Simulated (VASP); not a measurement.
## AgI: energy against strain

AgI (wurtzite, P6_3mc, 33.441 Å³/atom and stress up to 0.14 GPa in the relaxed cell, c along z) under an equal strain ε along x and y, with z held. PBEsol in VASP (plane waves, PAW), 480 eV, 12×12×4 Γ-centred mesh, Gaussian smearing 0.05 eV; ions are relaxed, or left where forces stay under 0.02 eV/Å, within the symmetry of each cell.

Here s stands for strain and y for E less E0.

```
strain (%)  E less E0 (meV/atom)
----------  --------------------
-1.50                       4.10
-1.00                       1.91
0.00                        0.00
0.50                        0.21
1.00                        1.18
1.50                        2.87
3.00                           ?
```

Taking a parabola for y over the 6 complete rows: Least squares gives y = 0.006 - 0.3950·s + 1.5452·s². Residuals (row less fit): 0.025, -0.036, -0.006, 0.015, 0.024, -0.020; standard error 0.032 (degrees of freedom: 3). Twice the quadratic coefficient over the volume, 2 × 1.5452 meV × 10⁴ × 0.1602 / 33.441 Å³, is the elastic constants 2(C11 + C12) = 148 ± 1 GPa (± standard error of the fit, which holds the terms cut off).

Task: Predict the withheld y at s = 3.00 from the fit, and compare with the calculation.

Result: y = 0.006 - 0.3950 × 3.0 + 1.5452 × 3.0² = 12.728 meV/atom. The calculation gives 12.05 meV/atom, 0.678 meV/atom below the prediction (5.6 % of the range of y in the table). The row lies outside the fitted rows, so this is an extrapolation. From the scatter of the fitted rows alone, a prediction at this place has a standard error of 0.133 meV/atom, so the miss is 5.1 times that.

A polynomial of degree 3 through the 11 other runs of the series gives 12.04 there, so most of the miss is curvature that the fit leaves out. Spin-orbit coupling is left out, which can shift these values for the heavy elements here. Rows are the converged runs of the series near zero and its far end, less any whose ions stayed unrelaxed beside relaxed ones; series whose fitted rows scatter by over a few per cent of the range, as at a crossing or softening among them, aren't shown in this form. Most that stay on the fit to the last digits aren't either.
